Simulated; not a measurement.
Ru vacancy + W on the Ru site in hcp Ru. These are PBE, PAW (plane waves to 420 eV) values and carry that method's errors.

Input file:

Input:
```yaml
crystal:
  lattice:
    - [8.16420279, 0.0, 0.0]
    - [0.0, 9.42720936, 0.0]
    - [0.0, 0.0, 8.58608768]
  atoms:
    - { symbol: W, position: [0.0, 0.3333872, 0.375] }
    - { symbol: Ru, position: [0.1666666667, 0.0833872, 0.375] }
    - { symbol: Ru, position: [0.1666666667, 0.4166128, 0.125] }
    - { symbol: Ru, position: [0.0, 0.1666128, 0.625] }
    - { symbol: Ru, position: [0.0, 0.3333872, 0.875] }
    - { symbol: Ru, position: [0.1666666667, 0.0833872, 0.875] }
    - { symbol: Ru, position: [0.1666666667, 0.4166128, 0.625] }
    - { symbol: Ru, position: [0.0, 0.6666128, 0.125] }
    - { symbol: Ru, position: [0.0, 0.8333872, 0.375] }
    - { symbol: Ru, position: [0.1666666667, 0.5833872, 0.375] }
    - { symbol: Ru, position: [0.1666666667, 0.9166128, 0.125] }
    - { symbol: Ru, position: [0.0, 0.6666128, 0.625] }
    - { symbol: Ru, position: [0.0, 0.8333872, 0.875] }
    - { symbol: Ru, position: [0.1666666667, 0.5833872, 0.875] }
    - { symbol: Ru, position: [0.1666666667, 0.9166128, 0.625] }
    - { symbol: Ru, position: [0.3333333333, 0.1666128, 0.125] }
    - { symbol: Ru, position: [0.3333333333, 0.3333872, 0.375] }
    - { symbol: Ru, position: [0.5, 0.0833872, 0.375] }
    - { symbol: Ru, position: [0.5, 0.4166128, 0.125] }
    - { symbol: Ru, position: [0.3333333333, 0.1666128, 0.625] }
    - { symbol: Ru, position: [0.3333333333, 0.3333872, 0.875] }
    - { symbol: Ru, position: [0.5, 0.0833872, 0.875] }
    - { symbol: Ru, position: [0.5, 0.4166128, 0.625] }
    - { symbol: Ru, position: [0.3333333333, 0.6666128, 0.125] }
    - { symbol: Ru, position: [0.3333333333, 0.8333872, 0.375] }
    - { symbol: Ru, position: [0.5, 0.5833872, 0.375] }
    - { symbol: Ru, position: [0.5, 0.9166128, 0.125] }
    - { symbol: Ru, position: [0.3333333333, 0.6666128, 0.625] }
    - { symbol: Ru, position: [0.3333333333, 0.8333872, 0.875] }
    - { symbol: Ru, position: [0.5, 0.5833872, 0.875] }
    - { symbol: Ru, position: [0.5, 0.9166128, 0.625] }
    - { symbol: Ru, position: [0.6666666667, 0.1666128, 0.125] }
    - { symbol: Ru, position: [0.6666666667, 0.3333872, 0.375] }
    - { symbol: Ru, position: [0.8333333333, 0.0833872, 0.375] }
    - { symbol: Ru, position: [0.8333333333, 0.4166128, 0.125] }
    - { symbol: Ru, position: [0.6666666667, 0.1666128, 0.625] }
    - { symbol: Ru, position: [0.6666666667, 0.3333872, 0.875] }
    - { symbol: Ru, position: [0.8333333333, 0.0833872, 0.875] }
    - { symbol: Ru, position: [0.8333333333, 0.4166128, 0.625] }
    - { symbol: Ru, position: [0.6666666667, 0.6666128, 0.125] }
    - { symbol: Ru, position: [0.6666666667, 0.8333872, 0.375] }
    - { symbol: Ru, position: [0.8333333333, 0.5833872, 0.375] }
    - { symbol: Ru, position: [0.8333333333, 0.9166128, 0.125] }
    - { symbol: Ru, position: [0.6666666667, 0.6666128, 0.625] }
    - { symbol: Ru, position: [0.6666666667, 0.8333872, 0.875] }
    - { symbol: Ru, position: [0.8333333333, 0.5833872, 0.875] }
    - { symbol: Ru, position: [0.8333333333, 0.9166128, 0.625] }
  host:
    repeats: [3, 2, 2]
    atoms:
      - { symbol: Ru, position: [0.0, 0.3332256, 0.25] }
      - { symbol: Ru, position: [0.0, 0.6667744, 0.75] }
      - { symbol: Ru, position: [0.5, 0.1667744, 0.75] }
      - { symbol: Ru, position: [0.5, 0.8332256, 0.25] }
basis:
  ecutwfc: 420
  ecutrho_ratio: 4
  xc_grid: 2
kpoints:
  mp_grid: { grid: [4, 4, 4], shift: [0.5, 0.5, 0.5] }
hamiltonian:
  xc: pbe
  dispersion: none
  pseudopotentials: { kind: paw }
scf:
  n_extra_bands: 85
  occupations: { method: fermi_dirac, width: 0.05 }
relax:
  f_tol: 0.02
  max_steps: 90
checkpoint:
  write: qp0m0.run
  write_every: 1000
output:
  forces: true
```

Log, shortened and rounded:

```
Relaxation: its limit of steps is 90 (relax.max_steps)
WARN dft: RAYON_NUM_THREADS=8 ignored (pool sized by the plan → 8); use --threads N
Pseudopotentials: kind: paw
Pseudopotential: W, paw, valence charge 14
Pseudopotential: Ru, paw, valence charge 16
Functional definition: PBE
Crystal: 47 atoms, lattice volume = 660.834 Å³
Basis set: ecut = 420 eV, 12969 PW (Γ), exchange–correlation on 120×128×120 points (8 copies of the dense FFT grid, shifted against one another)
Bands: 460, of which v1, the nominal top of the filled ones, is band 375 counted from 1 (374 counted from 0)
Symmetry: 2 space group operations
Space group: Pm (ITA 6), of the structure as read, at distance tolerance 8.7e-5 Å
k-points: 16 of 64 (time reversal used)
Initial density: superposition of atomic densities (neutral atoms: chi_scale 0, normalization atom), corrected by the library's trained network
Initial wavefunctions: pseudopotential atomic-orbital guess
Eigensolver: davidson
Functional: x = pbe(κ = 0.804, μ = 0.219515), c = pbe(β = 0.066725)
SCF iter   1: F=—  HF=-280801.928682 eV  |F-HF|=—  |Δ(HF+E_count)|=         —  Δρ=9.05e-3  dr2=6.37e-1  ethr=1.77e-3  ⟨swp⟩=5.0  Hψ=26857  notcnv=0  defer=258
all-band conjugate gradients solve this SCF's bands
preconditioner: auto → Kerker (q_TF=auto, 2.786 Å⁻¹)
SCF iter   2: F=—  HF=-280801.949207 eV  |F-HF|=—  |Δ(HF+E_count)|=   2.05e-2  Δρ=4.88e-3  dr2=2.01e-1  ethr=8.49e-5  ⟨swp⟩=1.0  Hψ=8464  notcnv=0  defer=363
SCF iter   3: F=—  HF=-280801.963677 eV  |F-HF|=—  |Δ(HF+E_count)|=   1.45e-2  Δρ=5.35e-4  dr2=5.09e-3  ethr=2.68e-5  ⟨swp⟩=1.2  Hψ=6903  notcnv=0  defer=363
SCF iter   4: F=—  HF=-280801.962631 eV  |F-HF|=—  |Δ(HF+E_count)|=   1.05e-3  Δρ=1.38e-4  dr2=4.46e-4  ethr=6.79e-7  ⟨swp⟩=2.0  Hψ=10053  notcnv=0  defer=363
SCF iter   5: F=—  HF=-280801.962598 eV  |F-HF|=—  |Δ(HF+E_count)|=   3.29e-5  Δρ=4.64e-5  dr2=3.63e-5  ethr=5.94e-8  ⟨swp⟩=2.0  Hψ=12200  notcnv=0  defer=363
SCF iter   6: F=-280801.962594 eV  HF=-280801.962595 eV  |F-HF|=1.17e-6  |Δ(HF+E_count)|=   2.95e-6  Δρ=1.39e-5  dr2=3.10e-6  ethr=1.33e-9  ⟨swp⟩=4.0  Hψ=22344  notcnv=0
SCF 1 converged in 6 iterations: F = -280801.962594 eV  dr2 = 3.10e-6
relax step   1: F+E_penalty+E_count = -280801.96259361 eV  Δ(F+E_penalty+E_count) = +0.000e0 eV  max|allowed force component| = 5.166e-1 eV/Å  Δτ_max = 0.0000 Å  (6 SCF iters, dr2 threshold 1.00e-5 eV, accepted)
relax step   2: F+E_penalty+E_count = -280802.04505357 eV  Δ(F+E_penalty+E_count) = -8.246e-2 eV  max|allowed force component| = 2.674e-1 eV/Å  Δτ_max = 0.0679 Å  (6 SCF iters, dr2 threshold 1.67e-5 eV, accepted)
relax step   3: F+E_penalty+E_count = -280802.06578732 eV  Δ(F+E_penalty+E_count) = -2.073e-2 eV  max|allowed force component| = 3.539e-2 eV/Å  Δτ_max = 0.0177 Å  (6 SCF iters, dr2 threshold 4.47e-6 eV, accepted)
relax step   4: F+E_penalty+E_count = -280802.06592148 eV  Δ(F+E_penalty+E_count) = -1.342e-4 eV  max|allowed force component| = 5.023e-2 eV/Å  Δτ_max = 0.0056 Å  (6 SCF iters, accepted)
relax step   5: F+E_penalty+E_count = -280802.06661388 eV  Δ(F+E_penalty+E_count) = -6.924e-4 eV  max|allowed force component| = 9.573e-3 eV/Å  Δτ_max = 0.0043 Å  (6 SCF iters, accepted)
the relaxation is at rest under the 2 symmetry operations that the run kept from its start: a minimum is not shown …
SCF converged after 6 iterations
Free energy (F): -280802.066614 eV
Harris-Foulkes:  -280802.066614 eV  (|F-HF|=2.27e-9)
Internal energy: -280801.698458 eV  (E = F + TS)
E sigma→0 (E₀):  -280801.882536 eV
Entropy (-TS):   -0.368156 eV (-7.833 meV/atom)
Fermi energy:    22.597124 eV
--- Per-component energies (eV) ---
  E_band       = -3143.367528
  E_kinetic    = 24080.180792
  E_local      = -61808.585685  (includes V_loc(G=0)·N_el)
  E_nonlocal   = 15777.303519
  E_hartree    = 20179.486222
  E_xc         = -9025.121416
  E_vxc        = -11233.722962  (∫ρ·V_xc dr)
  E_paw        = -167753.321112  (= ΣΔE_a)
  E_vpaw       = -10317.508956  (= ΣTr[D̂ρ^β])
  E_aug_tail   = -0.008755  (compensation charges beyond the density's cutoff)
  E_ewald      = -102251.632023
  E_smearing   = -0.368156  (= −TS)
  E_closure    = -0.000000  (closes the sum)
  Σ components = -280802.066614   (vs F -280802.066614, Δ=0.00e0)
  [band-id]    e_kinetic+e_local+e_nonlocal+2·e_hartree+e_vxc+e_vpaw+e_augmentation_tail = -3143.369604   (vs E_band -3143.367528, Δ=-2.08e-3)
--- Forces (eV/Å), atoms counted from 1 ---
  atom   1  W      0.00000000     0.00641226     0.00023717
  atom   2  Ru     0.00069419    -0.00035967     0.00241272
  atom   3  Ru    -0.00009536     0.00072262    -0.00274317
  atom   4  Ru     0.00000000     0.00892873    -0.00046460
  atom   5  Ru     0.00000000    -0.00237869    -0.00957335
  atom   6  Ru    -0.00064539    -0.00079500     0.00700030
  atom   7  Ru    -0.00611876    -0.00424548    -0.00241256
  atom   8  Ru     0.00000000    -0.00293537     0.00502984
  atom   9  Ru     0.00000000     0.00014051     0.00517237
  atom  10  Ru    -0.00340124    -0.00218835     0.00129379
  atom  11  Ru    -0.00160165    -0.00193060     0.00790611
  atom  12  Ru     0.00000000     0.00194448    -0.00317463
  atom  13  Ru     0.00000000     0.00552103     0.00166133
  atom  14  Ru     0.00363145     0.00166627     0.00281617
  atom  15  Ru     0.00108460     0.00340978    -0.00326358
  atom  16  Ru    -0.00120944     0.00066491     0.00315196
  atom  17  Ru    -0.00066480    -0.00142527     0.00223773
  atom  18  Ru     0.00000000     0.00735150    -0.00084386
  atom  19  Ru     0.00000000    -0.00008136    -0.00401337
  atom  20  Ru     0.00438985    -0.00597093    -0.00848070
  atom  21  Ru     0.00224465     0.00206128     0.00522973
  atom  22  Ru     0.00000000    -0.00287090    -0.00339118
  atom  23  Ru     0.00000000    -0.00089702     0.00279060
  atom  24  Ru     0.00232989    -0.00065074    -0.00299590
  atom  25  Ru    -0.00205341    -0.00082411    -0.00650504
  atom  26  Ru     0.00000000     0.00321312     0.00063179
  atom  27  Ru     0.00000000     0.00005553    -0.00268781
  atom  28  Ru    -0.00047409     0.00017462     0.00140221
  atom  29  Ru     0.00186407    -0.00190677    -0.00205745
  atom  30  Ru     0.00000000     0.00049340     0.00062557
  atom  31  Ru     0.00000000    -0.00170287    -0.00198129
  atom  32  Ru     0.00120944     0.00066491     0.00315196
  atom  33  Ru     0.00066480    -0.00142527     0.00223773
  atom  34  Ru    -0.00069419    -0.00035967     0.00241272
  atom  35  Ru     0.00009536     0.00072262    -0.00274317
  atom  36  Ru    -0.00438985    -0.00597093    -0.00848070
  atom  37  Ru    -0.00224465     0.00206128     0.00522973
  atom  38  Ru     0.00064539    -0.00079500     0.00700030
  atom  39  Ru     0.00611876    -0.00424548    -0.00241256
  atom  40  Ru    -0.00232989    -0.00065074    -0.00299590
  atom  41  Ru     0.00205341    -0.00082411    -0.00650504
  atom  42  Ru     0.00340124    -0.00218835     0.00129379
  atom  43  Ru     0.00160165    -0.00193060     0.00790611
  atom  44  Ru     0.00047409     0.00017462     0.00140221
  atom  45  Ru    -0.00186407    -0.00190677    -0.00205745
  atom  46  Ru    -0.00363145     0.00166627     0.00281617
  atom  47  Ru    -0.00108460     0.00340978    -0.00326358
  max |Σ_I F_I| component: 3.22e-6 eV/Å
--- Band table ---
  band table: none
--- Relaxed structure (5 steps of the walk, 5 accepted, 0 SCFs on fresh bases) ---
  F+E_penalty+E_count = -280802.06661388 eV   max|allowed force component| = 9.573e-3 eV/Å
  atoms:
    - { symbol: W, position: [2.22157e-20, 0.327904, 0.369149] }
    - { symbol: Ru, position: [0.164405, 0.085429, 0.374576] }
    - { symbol: Ru, position: [0.166986, 0.415722, 0.123734] }
    - { symbol: Ru, position: [2.22157e-20, 0.165500, 0.628528] }
    - { symbol: Ru, position: [2.22157e-20, 0.330421, 0.874438] }
    - { symbol: Ru, position: [0.164036, 0.085829, 0.877679] }
    - { symbol: Ru, position: [0.165165, 0.416075, 0.624583] }
    - { symbol: Ru, position: [2.22157e-20, 0.666373, 0.124459] }
    - { symbol: Ru, position: [2.22157e-20, 0.835473, 0.375753] }
    - { symbol: Ru, position: [0.165616, 0.584368, 0.375365] }
    - { symbol: Ru, position: [0.166199, 0.917785, 0.124832] }
    - { symbol: Ru, position: [2.22157e-20, 0.667132, 0.624751] }
    - { symbol: Ru, position: [2.22157e-20, 0.835134, 0.874955] }
    - { symbol: Ru, position: [0.165545, 0.584385, 0.874051] }
    - { symbol: Ru, position: [0.167431, 0.918327, 0.625843] }
    - { symbol: Ru, position: [0.335785, 0.166606, 0.124716] }
    - { symbol: Ru, position: [0.334633, 0.332450, 0.375865] }
    - { symbol: Ru, position: [0.5, 0.082109, 0.375441] }
    - { symbol: Ru, position: [0.5, 0.417038, 0.124996] }
    - { symbol: Ru, position: [0.332019, 0.165867, 0.624444] }
    - { symbol: Ru, position: [0.332909, 0.332167, 0.875010] }
    - { symbol: Ru, position: [0.5, 0.082605, 0.874713] }
    - { symbol: Ru, position: [0.5, 0.416198, 0.625765] }
    - { symbol: Ru, position: [0.329985, 0.666946, 0.125005] }
    - { symbol: Ru, position: [0.333515, 0.832375, 0.374649] }
    - { symbol: Ru, position: [0.5, 0.584219, 0.375431] }
    - { symbol: Ru, position: [0.5, 0.915965, 0.125137] }
    - { symbol: Ru, position: [0.333057, 0.666402, 0.625213] }
    - { symbol: Ru, position: [0.333747, 0.832753, 0.875137] }
    - { symbol: Ru, position: [0.5, 0.583901, 0.874740] }
    - { symbol: Ru, position: [0.5, 0.916438, 0.625340] }
    - { symbol: Ru, position: [0.664215, 0.166606, 0.124716] }
    - { symbol: Ru, position: [0.665367, 0.332450, 0.375865] }
    - { symbol: Ru, position: [0.835595, 0.085429, 0.374576] }
    - { symbol: Ru, position: [0.833014, 0.415722, 0.123734] }
    - { symbol: Ru, position: [0.667981, 0.165867, 0.624444] }
    - { symbol: Ru, position: [0.667091, 0.332167, 0.875010] }
    - { symbol: Ru, position: [0.835964, 0.085829, 0.877679] }
    - { symbol: Ru, position: [0.834835, 0.416075, 0.624583] }
    - { symbol: Ru, position: [0.670015, 0.666946, 0.125005] }
    - { symbol: Ru, position: [0.666485, 0.832375, 0.374649] }
    - { symbol: Ru, position: [0.834384, 0.584368, 0.375365] }
    - { symbol: Ru, position: [0.833801, 0.917785, 0.124832] }
    - { symbol: Ru, position: [0.666943, 0.666402, 0.625213] }
    - { symbol: Ru, position: [0.666253, 0.832753, 0.875137] }
    - { symbol: Ru, position: [0.834455, 0.584385, 0.874051] }
    - { symbol: Ru, position: [0.832569, 0.918327, 0.625843] }
```
